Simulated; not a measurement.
## CdI2 (P3m1, No. 156, 9 atoms in the cell; start mp-570437; a measured phase of this formula has another space group)

All values below come from PBEsol (PAW).

Run with plane-wave cutoff 500 eV, 12×12×2 k mesh (along the axes of the cell as run), gaussian smearing 0.02 eV, scalar-relativistic PAW data made under PBE.

Cell (relaxed at this level):

```cif
data_Cd3I6
_chemical_formula_sum 'Cd3 I6'
_space_group_name_H-M_alt 'P3m1'
_space_group_IT_number 156
_space_group_name_Hall 'P 3 -2"'
_cell_length_a 4.22104
_cell_length_b 4.22104
_cell_length_c 20.91327
_cell_angle_alpha 90.000
_cell_angle_beta 90.000
_cell_angle_gamma 120.000
loop_
_atom_site_label
_atom_site_type_symbol
_atom_site_symmetry_multiplicity
_atom_site_Wyckoff_symbol
_atom_site_fract_x
_atom_site_fract_y
_atom_site_fract_z
_atom_site_occupancy
Cd1 Cd 1 a 0.00000 0.00000 0.08330 1
Cd2 Cd 1 b 0.33333 0.66667 0.41658 1
Cd3 Cd 1 b 0.33333 0.66667 0.75012 1
I1 I 1 a 0.00000 0.00000 0.66867 1
I2 I 1 c 0.66667 0.33333 0.83158 1
I3 I 1 c 0.66667 0.33333 0.16476 1
I4 I 1 a 0.00000 0.00000 0.33511 1
I5 I 1 b 0.33333 0.66667 0.00184 1
I6 I 1 c 0.66667 0.33333 0.49805 1
```

- band gap: 2.24 eV (on the SCF k mesh)

Note: the relaxation could not lower the start's symmetry, so the cell can be a saddle point above a distorted one; the cell has widely spaced layers and the level no dispersion term, so their spacing and the moduli can rest on weak binding.

Spin–orbit coupling is not included; with these elements it can move the gap by several tenths of an eV or more.

Static lattice: no zero-point or thermal effects.

A start named mp-… is a Materials Project structure, which need not be a measured phase.
